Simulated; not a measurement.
The parent structure is GaN in the zinc blende structure (space group F-43m, No. 216; a = 4.498 Å).

The other end (x = 1) is InN in the zinc blende structure (space group F-43m, No. 216): 15.62 Å³/atom, gap zero; this end may not be an ambient phase.

Computed with an electronic-structure code, r2SCAN, PAW, cutoff 500 eV, spin-orbit coupling left out.

In replaces a fraction x of Ga; each row is one arrangement (x, atoms in the cell, starting space group or random), fully relaxed.

One change was made to it. Results:

The valence-band top at Γ (three highest levels, from the VBM) becomes 0.00, -0.05, -0.15 eV (base: 0.00, 0.00, 0.00 eV); the mixing energy comes out as +0.03 eV/atom (to 0.01 eV only: unlike meshes or grids); the band gap falls by 1.97 eV (2.17 eV → 0.20 eV); the volume per atom goes up by 3.08 Å³, from 11.37 Å³ to 14.45 Å³.

**Question.** What was done to the base?
(A) x(In) = 0.25, 8 atoms, P-4m2
(B) x(In) = 0.333, 6 atoms, Imm2
(C) x(In) = 0.75, 8 atoms, Pmm2
(D) x(In) = 0.75, 8 atoms, Amm2

**Answer.** C, x(In) = 0.75, 8 atoms, Pmm2. For comparison, the valence-band top at Γ in the other runs: x(In) = 0.75, 8 atoms, Amm2 gives 0.00, -0.06, -0.10 eV; x(In) = 0.333, 6 atoms, Imm2 gives 0.00, -0.10, -0.14 eV; x(In) = 0.25, 8 atoms, P-4m2 gives 0.00, 0.00, -0.21 eV.

These are small ordered cells, not random alloys; other orderings at the same x differ. No phonon test of stability was made. All final runs are without spin polarisation. This is not the structure that GaN has at room temperature and ambient pressure. This is not the structure that InN has at room temperature and ambient pressure. The zero or small gap of In3GaN4 and InN can change with the level of theory.
